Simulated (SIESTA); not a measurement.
A self-consistent single point of BAs (R3m, 2 atoms in the cell) with SIESTA.

Method: SIESTA 5.4.2 with GGA PBE, numerical atomic orbitals DZP, PseudoDojo PBE standard norm-conserving potentials (rewritten from UPF to PSML).

```yaml
crystal:
  lattice:
    - [0.00000, 2.38283, 2.38283]
    - [2.38283, 0.00000, 2.38283]
    - [2.38283, 2.38283, 0.00000]
  atoms:
    - { symbol: B, position: [0.00606, 0.00606, 0.00606] }
    - { symbol: As, position: [0.25000, 0.25000, 0.25000] }
```

Reference input (self-consistent single point, DFT, GGA PBE, numerical atomic orbitals DZP, PseudoDojo PBE standard norm-conserving potentials (rewritten from UPF to PSML)): XC.functional = GGA; XC.authors = PBE; potentials = PseudoDojo PBE standard; PAO.BasisSize = DZP; PAO.EnergyShift = 0.005 Ry; MeshCutoff = 400 Ry; kgrid.MonkhorstPack = 4 4 4; OccupationFunction = FD; ElectronicTemperature = 20 meV; MaxSCFIterations = 150; SCF.Mixer.Method = Broyden; SCF.Mixer.Weight = 0.1. This run's input differs from it in these lines:

```diff
@@ -28,5 +28,5 @@
 %block kgrid.MonkhorstPack
-    4   0   0  0.0
-    0   4   0  0.0
-    0   0   4  0.0
+    9   0   0  0.0
+    0   9   0  0.0
+    0   0   9  0.0
 %endblock kgrid.MonkhorstPack
```

Log, with long lists cut:

```
        iscf     Eharris(eV)        E_KS(eV)     FreeEng(eV)     dDmax    Ef(eV) dHmax(eV)
   scf:    1    -2958.678892    -2964.632945    -2964.632945  1.758954 -4.386299  2.949936
   scf:    2    -2965.213073    -2964.934757    -2964.934757  0.044742 -4.222922  2.247324
   scf:    3    -2965.528969    -2965.352814    -2965.352814  0.152911 -3.813184  0.189925
   scf:    4    -2965.352752    -2965.352825    -2965.352825  0.003940 -3.827719  0.180125
   scf:    5    -2965.354514    -2965.353744    -2965.353744  0.019576 -3.803259  0.032176
   [... 2 lines left out ...]
   scf:    8    -2965.353853    -2965.353834    -2965.353834  0.001325 -3.818460  0.004927
   scf:    9    -2965.353837    -2965.353836    -2965.353836  0.000400 -3.821147  0.001015
   scf:   10    -2965.353836    -2965.353836    -2965.353836  0.000068 -3.821427  0.000132
   scf:   11    -2965.353836    -2965.353836    -2965.353836  0.000008 -3.821456  0.000115
SCF Convergence by DM+H criterion
max |DM_out - DM_in|         :     0.0000075671
max |H_out - H_in|      (eV) :     0.0001153845
SCF cycle converged after 11 iterations

Using DM_out to compute the final energy and forces

siesta: E_KS(eV) =            -2965.3538

siesta: E_KS - E_eggbox =     -2965.3538

siesta: Atomic forces (eV/Ang):
     1   -0.552125   -0.552125   -0.552125
     2    0.551658    0.551658    0.551658
   Tot   -0.000467   -0.000467   -0.000467
   Max    0.552125
   Res    0.551891    sqrt( Sum f_i^2 / 3N )
   Max    0.552125    constrained

Stress tensor Voigt[x,y,z,yz,xz,xy] (kbar):      -81.48      -81.48      -81.48      -16.28      -16.28      -16.28
(Free)E + p*V (eV/cell)    -2963.9778
Target enthalpy (eV/cell)    -2965.3538

siesta: Program's energy decomposition (eV):
siesta: FreeEng =     -2965.353836

   [... lines left out ...]
siesta:    -0.050854   -0.010163   -0.010163
siesta:    -0.010163   -0.050854   -0.010163
siesta:    -0.010163   -0.010163   -0.050854

siesta: Cell volume =         27.058840 Ang**3

siesta: Pressure (static):
siesta:                Solid            Molecule  Units
siesta:           0.00055387          0.00029563  Ry/Bohr**3
siesta:           0.05085443          0.02714311  eV/Ang**3
siesta:          81.47777297         43.48805304  kBar
```

The run converged in 11 iterations. Against the reference run the free energy goes down by 87.2 meV/atom, the pressure goes from 8.44 to 8.15 GPa, the largest force goes from 0.994 to 0.956 eV/Å and the gap on the mesh goes from 1.415 to 1.273 eV.

The starting cell has typed, rounded lattice constants, without a prior relaxation at this level. Its lattice was rescaled by up to half a per cent. One atom was moved a little off its site on purpose. Values carry the incompleteness of an atom-centred basis. With a pressure of about 8 GPa the cell is away from its equilibrium volume at this level. Another mesh or the band path of this cell gives a smaller gap, so this value is not converged in the mesh.

Cost on one core of a shared machine: roughly 40 s.
